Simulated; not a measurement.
## Ca, response to strain

Consider Ca in the fcc (Cu type) structure (space group Fm-3m, No. 225; a = 5.456 Å; relaxed with 0.1 eV smearing). Axes: x, y, z lie along the cube axes.

Strains are applied to the cell and any free atomic positions relax; under biaxial strain the out-of-plane vector relaxes too.

The values are results of PBEsol (plane waves to 420 eV, PAW, no SOC), not measurements.

Notes on the quantities. energy relative to the base: free energy F.

```json
[
 {"variant": "base", "out-of-plane strain": "–", "energy relative to the base": "0 meV/atom"},
 {"variant": "biaxial strain −3.00 %, plane normal [001], relaxed out of plane", "out-of-plane strain": "[?]", "energy relative to the base": "+4.9 meV/atom"},
 {"variant": "biaxial strain −2.50 %, plane normal [001], relaxed out of plane", "out-of-plane strain": "+3.11 %", "energy relative to the base": "+3.3 meV/atom"},
 {"variant": "biaxial strain −2.00 %, plane normal [001], relaxed out of plane", "out-of-plane strain": "+2.54 %", "energy relative to the base": "+2.1 meV/atom"},
 {"variant": "biaxial strain −1.50 %, plane normal [001], relaxed out of plane", "out-of-plane strain": "+1.95 %", "energy relative to the base": "[?]"},
 {"variant": "biaxial strain +0.50 %, plane normal [001], relaxed out of plane", "out-of-plane strain": "-0.66 %", "energy relative to the base": "+0.1 meV/atom"},
 {"variant": "biaxial strain +1.00 %, plane normal [001], relaxed out of plane", "out-of-plane strain": "-1.38 %", "energy relative to the base": "+0.4 meV/atom"},
 {"variant": "biaxial strain +1.50 %, plane normal [001], relaxed out of plane", "out-of-plane strain": "-2.13 %", "energy relative to the base": "+0.9 meV/atom"},
 {"variant": "biaxial strain +2.00 %, plane normal [001], relaxed out of plane", "out-of-plane strain": "-2.91 %", "energy relative to the base": "[?]"},
 {"variant": "biaxial strain +3.00 %, plane normal [001], relaxed out of plane", "out-of-plane strain": "-4.52 %", "energy relative to the base": "[?]"}
]
```

Task: Complete the table.

Result: 
- biaxial strain −3.00 %, plane normal [001], relaxed out of plane, out-of-plane strain: +3.66 %
- biaxial strain −1.50 %, plane normal [001], relaxed out of plane, energy relative to the base: +1.1 meV/atom
- biaxial strain +2.00 %, plane normal [001], relaxed out of plane, energy relative to the base: +1.5 meV/atom
- biaxial strain +3.00 %, plane normal [001], relaxed out of plane, energy relative to the base: +3.0 meV/atom

No phonon test of stability was made.

The program is a first-principles code.
